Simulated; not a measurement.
Start from an 8-atom supercell of Ta in the bcc (W type) structure (space group Im-3m, No. 229) at its relaxed geometry.

```
Ta
1.0
   -3.31974     3.31974     3.31974
    3.31974    -3.31974     3.31974
    3.31974     3.31974    -3.31974
Ta
8
Direct
  0.00000   0.00000   0.00000
  0.00000   0.00000   0.50000
  0.00000   0.50000   0.00000
  0.00000   0.50000   0.50000
  0.50000   0.00000   0.00000
  0.50000   0.00000   0.50000
  0.50000   0.50000   0.00000
  0.50000   0.50000   0.50000
```

Calculations: PBE, scalar-relativistic without spin-orbit coupling, earlier PAW set.

One neutral defect a cell, atoms relaxed at fixed cell.

One change was made to it. Results:

```json
[
 {"quantity": "largest displacement of a host atom from its site in the perfect cell", "base": "–", "after": "0.06 Å"},
 {"quantity": "pressure", "base": "-0.1 GPa", "after": "3.8 GPa"}
]
```

Which of these changes matches the shifts?
A) Li interstitial (started 1.75 Å from the nearest host atom)
B) Zr on a Ta site
C) Mn on a Ta site, symmetric start
D) H interstitial (started 1.75 Å from the nearest host atom)
E) Ta vacancy, symmetric start

D, H interstitial (started 1.75 Å from the nearest host atom). For comparison, the pressure in the other runs: Li interstitial (started 1.75 Å from the nearest host atom) gives 17.1 GPa; Zr on a Ta site gives 4.6 GPa; Ta vacancy, symmetric start gives -7.5 GPa; Mn on a Ta site, symmetric start gives -9.2 GPa.

The magnetic state is the one reached from the starting moments; the real material's order can differ, and small cells can't hold many antiferromagnetic ones. The cell is small, so the values are those of an ordered compound at a high defect concentration; dilute-limit values will differ. Defects with a symmetric start kept the site's symmetry and may sit on a saddle; the others started slightly shaken. Spin-polarised in the final run: Mn on a Ta site; the other runs are not. An odd electron count without spin: Ta8H, LiTa8, ZrTa7 and the vacancy cell Ta7.
